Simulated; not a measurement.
The parent structure is SiC in the zinc blende structure (space group F-43m, No. 216; a = 4.3569 Å). Axes: x, y, z lie along the cube axes.

Calculations: Kohn–Sham DFT with the PBEsol functional, run with PAW and 420 eV plane waves, no SOC.

Base values:

The valley order is X along ⟨100⟩ 1.24 eV.

It is then changed as follows: tensile biaxial strain of 0.50 % in the plane normal to [001], as in epitaxy on a mismatched substrate; the out-of-plane cell vector and the atoms relax.

Q: What happens to the valley order and energy relative to the base?

A: The valley order (the lowest conduction-band minima on the path, energy above the VBM, named in the base's zone) goes from X along ⟨100⟩ 1.24 eV to X along [001] 1.16 eV; X along [100] 1.24 eV; the energy grows by 0.7 meV/atom.

The levels and masses belong to the bands next to the band gap. No phonon test of stability was made.
